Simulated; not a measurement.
The band gap in a series of structures.

Cell A: Si(GeN2)2 (spinel, Fd-3m), 14 atoms in the cell; this is a structure built by hand that this text hasn't matched to a measured one, k-point mesh 8×8×8 on the run's own vectors.
```
CELL_PARAMETERS angstrom
      0.00000     4.06934     4.06934
      4.06934     0.00000     4.06934
      4.06934     4.06934     0.00000
ATOMIC_POSITIONS crystal
  Ge 0.12500 0.12500 0.12500
  Ge 0.12500 0.62500 0.12500
  Ge 0.12500 0.12500 0.62500
  Ge 0.62500 0.12500 0.12500
  Si 0.75000 0.75000 0.75000
  Si 0.50000 0.50000 0.50000
  N  0.37154 0.37154 0.37154
  N  0.37154 0.88537 0.37154
  N  0.37154 0.37154 0.88537
  N  0.88537 0.37154 0.37154
  N  0.87846 0.87846 0.87846
  N  0.87846 0.36463 0.87846
  N  0.87846 0.87846 0.36463
  N  0.36463 0.87846 0.87846
```

Cell B: Si(GeN2)2 (Imma), 14 atoms in the cell; this is a structure built by hand that this text hasn't matched to a measured one, k-point mesh 8×8×8 on the run's own vectors.
```yaml
crystal:
  lattice:
    - [-2.88262, -2.86822, 4.06973]
    - [-2.88262, 2.86822, 4.06973]
    - [-5.76524, 0.00000, 0.00000]
  atoms:
    - { symbol: Ge, position: [0.00000, 0.50000, 0.50000] }
    - { symbol: Si, position: [0.00000, 0.00000, 0.00000] }
    - { symbol: Ge, position: [0.00000, 0.50000, 0.00000] }
    - { symbol: Si, position: [0.50000, 0.50000, 0.00000] }
    - { symbol: Ge, position: [0.37776, 0.87776, 0.37224] }
    - { symbol: Ge, position: [0.62224, 0.12224, 0.62776] }
    - { symbol: N, position: [0.75448, 0.25448, 0.21984] }
    - { symbol: N, position: [0.74784, 0.71942, 0.76637] }
    - { symbol: N, position: [0.75448, 0.25448, 0.77120] }
    - { symbol: N, position: [0.21942, 0.24784, 0.76637] }
    - { symbol: N, position: [0.24552, 0.74552, 0.78016] }
    - { symbol: N, position: [0.25216, 0.28058, 0.23363] }
    - { symbol: N, position: [0.24552, 0.74552, 0.22880] }
    - { symbol: N, position: [0.78058, 0.75216, 0.23363] }
```

Plane-wave PAW calculations with the program, its default PAW set, cutoff 420 eV, 500 eV for r2SCAN. The structures are at rest with PBE; other levels are single points on them. HSE06 runs on coarser k-point meshes, which give the PBE gaps of the finer ones within 0.03 eV. Neutral cells; Fermi-Dirac smearing of at most 0.05 eV in the solids, energies taken to zero width. The lattices are those relaxed with PBE, so at other levels the solids can be strained, which adds to the spread. Cells are local rest points, mostly with their start's symmetry. The runs are scalar-relativistic, without spin-orbit coupling. A dispersion term ran beside these levels; it doesn't touch the electrons. Gaps are highest filled to lowest empty Kohn-Sham level on the run's k-point mesh, states of defects and surfaces included; edges off the mesh make the true gap smaller, and under 0.08 eV counts as none.

Task: Give the band gap (eV) at the level r2SCAN, cell by cell.

Result: 
| system | r2SCAN |
|---|---|
| A | 2.12 (direct) |
| B | 2.77 (direct) |

With r2SCAN the value of B exceeds that of A by 0.65 eV.

Task: How do the other levels compare?

Result: 
| system | PBE | HSE06 |
|---|---|---|
| A | 1.66 (direct) | 2.87 |
| B | 2.32 (direct) | 3.55 |

With PBE the value of B exceeds that of A by 0.66 eV. With HSE06 the value of B exceeds that of A by 0.68 eV.
